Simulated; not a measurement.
# Hypothetical Fmmm Ga, point defects

Base system: a 12-atom supercell of Ga (space group Fmmm, No. 69; a = 2.743 Å, b = 5.060 Å, c = 10.259 Å; a hypothetical phase, not in the database extracts checked) at its relaxed geometry.

One neutral defect a cell, atoms relaxed at fixed cell.

The values are results of r2SCAN+rVV10/PAW, no SOC, not measurements.

| variant | largest displacement of a host atom from its site in the perfect cell | pressure |
|---|---|---|
| perfect supercell | – | 0.0 GPa |
| Tl on a Ga site | 0.95 Å | 5.1 GPa |
| Al on a Ga site, symmetric start | 0.09 Å | -0.4 GPa |
| Li interstitial (started 1.96 Å from the nearest host atom) | 1.15 Å | 7.4 GPa |

In so small a cell the defect repeats every few ångströms: this is an ordered compound, not a dilute defect. Defects with a symmetric start kept the site's symmetry and may sit on a saddle; the others started slightly shaken. In the Tl and Li cells many Ga atoms moved far, so the host itself rearranged: these displacements and pressures aren't those of a local relaxation around the defect, and they don't compare like for like with the Al row, whose symmetric start restricts such a rearrangement. The base started in Cmce and relaxed to Fmmm at this level.
